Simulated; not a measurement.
Substrate model: monolayer WS2, 4x4 cell, one far atom fixed; cell 12.7 x 12.7 Å at 60°; in-plane lattice constant set by hand. Method: PBE-D3(BJ) (plane waves to 420 eV, PAW). Sampling: 1x1x1 k points. The slab states were run without spin polarisation. No spin-orbit coupling. No Hubbard U. Cell and mesh are as stated and are not converged limits. No zero-point or entropy terms are included. Each state was relaxed from one prepared geometry.

One TMG a cell is brought to monolayer WS2. Relaxed result near the molecule:

```
atom     x (Å)  y (Å)  z (Å)
------  ------  -----  -----
S(6)     4.745  6.393  4.140
S(9)     6.331  9.137  4.144
S(15)    6.338  3.638  4.144
S(18)    7.922  6.390  4.149
S(21)    9.513  9.139  4.140
S(27)    9.507  3.637  4.140
S(30)   11.096  6.393  4.143
Ga(b0)   7.923  6.388  7.181
C(b1)    6.043  5.783  7.346
H(b2)    5.319  6.576  7.128
H(b3)    5.828  4.918  6.706
H(b4)    5.890  5.458  8.387
C(b5)    9.388  5.065  7.348
H(b6)    9.063  4.039  7.141
H(b7)   10.239  5.307  6.699
H(b8)    9.754  5.105  8.387
C(b9)    8.339  8.318  7.348
H(b10)   9.386  8.550  7.123
H(b11)   7.692  8.939  6.715
H(b12)   8.143  8.610  8.392
```

Task: What is the adsorption energy against the free TMG and the slab before, and how much of it is dispersion?

Result: -0.62 eV (negative: bound); the D3 term gives -0.67 eV of it. Its closest contacts to the rest of the cell: H(b7)...S(30) 2.91 Å, H(b3)...S(15) 2.91 Å, H(b11)...S(9) 2.92 Å.

Here TMG is trimethylgallium.
